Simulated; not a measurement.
A structure of (ZnS)8/(CdS)12 wurtzite (0001) superlattice on CdS (ZnS held in this type, which need not be the stable form) off equilibrium:

```xyz
40
Lattice="4.1963 0.0000 0.0000 -2.0981 3.6341 0.0000 0.0000 0.0000 64.5274" Properties=species:S:1:pos:R:3 pbc="T T T"
Zn     0.0000     2.4227     0.0000
S      0.0000     2.4227     2.2140
Zn     2.0982     1.2114     2.9441
S      2.0982     1.2114     5.1581
Zn     0.0000     2.4227     5.8883
S      0.0000     2.4227     8.1023
Zn     2.0982     1.2114     8.8324
S      2.0982     1.2114    11.0464
Zn     0.0000     2.4227    11.7765
S      0.0000     2.4227    13.9905
Zn     2.0982     1.2114    14.7207
S      2.0982     1.2114    16.9347
Zn     0.0000     2.4227    17.6648
S      0.0000     2.4227    19.8788
Zn     2.0982     1.2114    20.6089
S      2.0982     1.2114    22.8229
Cd     0.0000     2.4227    23.6697
S      0.0000     2.4227    26.2375
Cd     2.0982     1.2114    27.0843
S      2.0982     1.2114    29.6520
Cd     0.0000     2.4227    30.4988
S      0.0000     2.4227    33.0665
Cd     2.0982     1.2114    33.9133
S      2.0982     1.2114    36.4811
Cd     0.0000     2.4227    37.3279
S      0.0000     2.4227    39.8956
Cd     2.0982     1.2114    40.7424
S      2.0982     1.2114    43.3101
Cd     0.0000     2.4227    44.1569
S      0.0000     2.4227    46.7246
Cd     2.0982     1.2114    47.5714
S      2.0982     1.2114    50.1392
Cd     0.0000     2.4227    50.9860
S      0.0000     2.4227    53.5537
Cd     2.0982     1.2114    54.4005
S      2.0982     1.2114    56.9682
Cd     0.0000     2.4227    57.8150
S      0.0000     2.4227    60.3828
Cd     2.0982     1.2114    61.2296
S      2.0982     1.2114    63.7973
```

Level of theory: PBE (plane waves to 420 eV, PAW). No spin–orbit coupling. Its k-point mesh 9×9×1, Fermi–Dirac width 0.01 eV.

### Question
What forces act on the atoms (eV/Å, in the order given), and what is the pressure?

### Answer
```
atom     Fx     Fy      Fz
----  -----  -----  ------
Zn1   0.000  0.000  -1.113
S2    0.000  0.000   1.114
Zn3   0.000  0.000  -1.126
S4    0.000  0.000   1.113
Zn5   0.000  0.000  -1.113
S6    0.000  0.000   1.113
Zn7   0.000  0.000  -1.113
S8    0.000  0.000   1.113
Zn9   0.000  0.000  -1.114
S10   0.000  0.000   1.115
Zn11  0.000  0.000  -1.116
S12   0.000  0.000   1.118
Zn13  0.000  0.000  -1.120
S14   0.000  0.000   1.133
Zn15  0.000  0.000  -1.115
S16   0.000  0.000   0.931
Cd17  0.000  0.000   0.160
S18   0.000  0.000  -0.155
Cd19  0.000  0.000   0.140
S20   0.000  0.000  -0.126
Cd21  0.000  0.000   0.118
S22   0.000  0.000  -0.111
Cd23  0.000  0.000   0.107
S24   0.000  0.000  -0.103
Cd25  0.000  0.000   0.102
S26   0.000  0.000  -0.100
Cd27  0.000  0.000   0.099
S28   0.000  0.000  -0.098
Cd29  0.000  0.000   0.098
S30   0.000  0.000  -0.097
Cd31  0.000  0.000   0.097
S32   0.000  0.000  -0.097
Cd33  0.000  0.000   0.096
S34   0.000  0.000  -0.097
Cd35  0.000  0.000   0.097
S36   0.000  0.000  -0.103
Cd37  0.000  0.000   0.109
S38   0.000  0.000  -0.141
Cd39  0.000  0.000   0.148
S40   0.000  0.000   0.037
```

Pressure: -1.28 GPa.
